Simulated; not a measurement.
free sheet of monolayer GaSe: Ga18Se18, 4 atomic planes, area 113 Å², cell height 17.8 Å with vacuum; both faces free, started from the relaxed sheet, in-plane cell fixed at 1.000 times the relaxed lattice. All values below come from PBE, large-core Se (plane waves, PAW). Mean temperature 978 K, 12.0 ps sampled after 7.0 ps of Langevin dynamics; k-points: 2x2x1 mesh shifted by half a step in the plane; no spin polarisation or spin-orbit coupling.

A denser in-plane k-mesh moves the forces of one frame by 0.00 eV/Å rms. Bonds are counted up to Ga-Ga 3.09 Å, Ga-Se 3.12 Å; heights count from the centre of mass.

```json
[
 {"plane (from the bottom)": "1", "atoms": "Se9", "start height (Å)": "-2.41", "mean height (Å)": "-2.43", "spread of site heights (Å)": "0.01", "rms motion, normal (Å)": "0.19", "rms motion, in plane (Å)": "0.17", "in-plane shift from the start (Å)": "0.01", "coordination": "3.0"},
 {"plane (from the bottom)": "2", "atoms": "Ga9", "start height (Å)": "-1.23", "mean height (Å)": "-1.25", "spread of site heights (Å)": "0.01", "rms motion, normal (Å)": "0.18", "rms motion, in plane (Å)": "0.19", "in-plane shift from the start (Å)": "0.01", "coordination": "4.0"},
 {"plane (from the bottom)": "3", "atoms": "Ga9", "start height (Å)": "1.23", "mean height (Å)": "1.24", "spread of site heights (Å)": "0.01", "rms motion, normal (Å)": "0.18", "rms motion, in plane (Å)": "0.19", "in-plane shift from the start (Å)": "0.01", "coordination": "4.0"},
 {"plane (from the bottom)": "4", "atoms": "Se9", "start height (Å)": "2.41", "mean height (Å)": "2.44", "spread of site heights (Å)": "0.01", "rms motion, normal (Å)": "0.19", "rms motion, in plane (Å)": "0.17", "in-plane shift from the start (Å)": "0.01", "coordination": "3.0"}
]
```
